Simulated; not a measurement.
A structure of GaN 3C slid on a shuffle plane (in a parent form that need not be the stable one) off equilibrium:

```xyz
12
Lattice="3.2163 0.0000 0.0000 -1.6081 2.7854 0.0000 0.0000 0.9285 15.7564" Properties=species:S:1:pos:R:3 pbc="T T T"
Ga     0.0000     0.0000     0.0000
N      0.0000     0.0000     1.9695
Ga     0.0000     1.8569     2.6261
N      0.0000     1.8569     4.5956
Ga     0.0000     3.7138     5.2522
N      0.0000     3.7138     7.2217
Ga     0.0000     0.0000     7.8782
N      0.0000     0.0000     9.8478
Ga     0.0000     1.8569    10.5043
N      0.0000     1.8569    12.4739
Ga     0.0000     3.7138    13.1304
N      0.0000     4.6423    15.0999
```

These are PBE (plane waves to 420 eV, PAW) values and carry that method's errors. Spin–orbit coupling is left out. Its k-point mesh 9×9×2, Fermi–Dirac width 0.01 eV.

Question: What forces act on the atoms (eV/Å, in the order given)?

Answer: 
| atom | Fx | Fy | Fz |
|---|---|---|---|
| Ga1 | 0.000 | 0.209 | 0.132 |
| N2 | 0.000 | -0.104 | 0.139 |
| Ga3 | 0.000 | 0.017 | -0.105 |
| N4 | 0.000 | -0.009 | 0.099 |
| Ga5 | 0.000 | 0.002 | -0.097 |
| N6 | 0.000 | 0.000 | 0.096 |
| Ga7 | 0.000 | 0.004 | -0.099 |
| N8 | 0.000 | 0.023 | 0.083 |
| Ga9 | 0.000 | 0.011 | -0.128 |
| N10 | 0.000 | 0.039 | -0.007 |
| Ga11 | 0.000 | 0.985 | 0.562 |
| N12 | 0.000 | -1.179 | -0.675 |
